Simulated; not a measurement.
The starting structures come from a database of crystals and need not be the phases stable at ambient conditions.

Given:

```xyz
3
Lattice="4.0734 0.0000 0.0000 -2.0367 3.5277 0.0000 0.0000 0.0000 6.7360" Properties=species:S:1:pos:R:3 pbc="T T T"
Mn     0.0000     0.0000     0.0000
I      0.0000     2.3518     1.6584
I      2.0367     1.1759     5.0776
```

The cell was relaxed by PBE-D3(BJ).

Signs of the converged moments (0: under 0.4 μB), in the order of the atoms: + 0 0.

The collinear ferromagnetic order is imposed and was not compared with others. The moments are laid along axes of the conventional cell, in Cartesian components: c = (0.00, 0.00, 1.00); a = (1.00, 0.00, 0.00); a+2b = (0.00, 1.00, 0.00). Mesh 12×12×6, Fermi-Dirac width 0.05 eV; energies are free energies at that width, and shape anisotropy is left out.

### Question
How large is the magnetocrystalline anisotropy by the program with PBEsol with self-consistent spin-orbit coupling?

### Answer
Small: the directions lie within 0.07 meV a cell, under 0.1 meV a magnetic atom. A difference this small is uncertain in such calculations, so no easy axis is named.
